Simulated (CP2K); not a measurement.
Band structure of Y2C (P1, 3 atoms in the cell).

```
CELL_PARAMETERS angstrom
      6.46417     0.00000     0.00000
      5.45040     3.47543     0.00000
      5.45040     1.58986     3.09047
ATOMIC_POSITIONS crystal
  Y  0.77124 0.73850 0.71414
  Y  0.27971 0.25504 0.24502
  C  0.94905 0.00647 0.04084
```

Method of the run: PBEsol, GPW, DZVP-MOLOPT-SR-GTH basis, GTH-PBE potentials (GTH_POTENTIALS) (CP2K).

Settings: CUTOFF = 500 Ry; REL_CUTOFF = 40 Ry; SMEAR/METHOD = GAUSSIAN; SIGMA = 0.272 eV; KPOINTS/SCHEME = MONKHORST-PACK 6 6 6; GAMMA_CENTERED = T; XC_FUNCTIONAL = PBE:PBESOL; Y/BASIS_SET = DZVP-MOLOPT-SR-GTH-q11; Y/POTENTIAL = GTH-PBE-q11; C/BASIS_SET = DZVP-MOLOPT-SR-GTH-q4; C/POTENTIAL = GTH-PBE-q4; METHOD = GPW; EPS_DEFAULT = 1e-10; EXTRAPOLATION = USE_GUESS.

The starting cell comes from a database of computed structures (which also holds hypothetical and non-ambient phases and stackings), without a prior relaxation at this level. Its atoms were displaced at random from the sites of space group no. 166. Values carry the incompleteness of an atom-centred basis. The potentials were made for another functional than the one used.

Levels in eV from the Fermi level, bands 10 to 15:
| point | 10 | 11 | 12 | 13 | 14 | 15 |
|---|---|---|---|---|---|---|
| Γ | -3.48 | -2.03 | -1.39 | -1.29 | 1.98 | 2.07 |
| L | -2.98 | -1.67 | -1.29 | -0.27 | -0.08 | 0.81 |
| Z | -4.04 | -1.35 | -1.32 | -0.72 | 0.99 | 2.14 |
| F | -3.30 | -1.56 | -1.40 | -0.34 | -0.10 | 1.35 |
| P1 | -3.20 | -1.57 | -1.39 | -0.27 | -0.18 | 1.14 |
| P | -3.21 | -1.59 | -1.36 | -0.35 | -0.17 | 1.19 |

Bands cross the Fermi level along this path, so the cell is metallic at this level.

Higher empty bands are left out: an atom-centred basis made for the valence describes them poorly.
